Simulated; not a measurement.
**Point defects in CsSnBr3**

Consider a 20-atom supercell of CsSnBr$_{3}$ in the cubic perovskite structure (space group Pm-3m, No. 221; a = 5.764 Å) at its relaxed geometry.

One neutral defect a cell, atoms relaxed at fixed cell.

All numbers come from Kohn–Sham DFT with the PBEsol functional, run with PAW and 420 eV plane waves, scalar-relativistic without spin-orbit coupling.

```csv
variant,pressure,total moment of the cell,largest displacement of a host atom from its site in the perfect cell,energy gained by relaxation
perfect supercell,0.0 GPa,–,–,–
"Br vacancy, symmetric start",-0.2 GPa,0.3 μB,0.33 Å,0.08 eV
H on a Cs site,-1.0 GPa,1.0 μB,0.13 Å,–
"Mo on a Sn site, symmetric start",-1.0 GPa,4.0 μB,0.19 Å,0.50 eV
"Sn on a Br site (antisite), symmetric start",0.2 GPa,1.9 μB,0.25 Å,0.07 eV
```

The magnetic state is the one reached from the starting moments; the real material's order can differ, and small cells can't hold many antiferromagnetic ones. The cell is small, so the values are those of an ordered compound at a high defect concentration; dilute-limit values will differ. A case with no gap was solved on a k-mesh chosen for an insulator, which is coarse for it. Defects with a symmetric start kept the site's symmetry and may sit on a saddle; the others started slightly shaken. No Hubbard U is applied, and correlation can decide whether such a compound is a metal. Many cubic perovskites are stable only at high temperature; tilts and polar distortions were not tested.
